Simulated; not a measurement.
InF3 (R-3c, No. 167; structure not from a measured cell), treated with PBE-D4 (plane waves, PAW).

Run with plane-wave cutoff 500 eV, scalar-relativistic PAW data made under PBE.

Computed at the level's own relaxed cell.

### Question
What does this level give for the equilibrium volume per atom, lattice parameter a and lattice parameter c?

### Answer

- equilibrium volume per atom = 15.00 Å³/atom
- lattice parameter a = 5.312 Å
- lattice parameter c = 14.735 Å

Note: the relaxation could not lower the start's symmetry, so the cell can be a saddle point above a distorted one.

Spin–orbit coupling is not included.

The computed numbers hold no vibrational or temperature effects.

It cost around 4 core-minutes (rough) of CPU time.
